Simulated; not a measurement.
Results of RPBE (PAW) for fluorite HgF2.

Run with plane-wave cutoff 520 eV, scalar-relativistic PAW data made under PBE.

Computed at the level's own relaxed cell.

Question: What does this level give for the equilibrium volume per atom and equilibrium lattice constant a?

Answer: 
* **equilibrium volume per atom**: 15.77 Å³/atom
* **equilibrium lattice constant a**: 5.741 Å

Note: the cell is over a tenth larger than the published one: the level's own overestimate first of all, though another phase or state, or a fault of the published cell, is possible.

Spin–orbit coupling is not included; it can shift volumes and moduli of such heavy elements.

The computed numbers hold no vibrational or temperature effects.
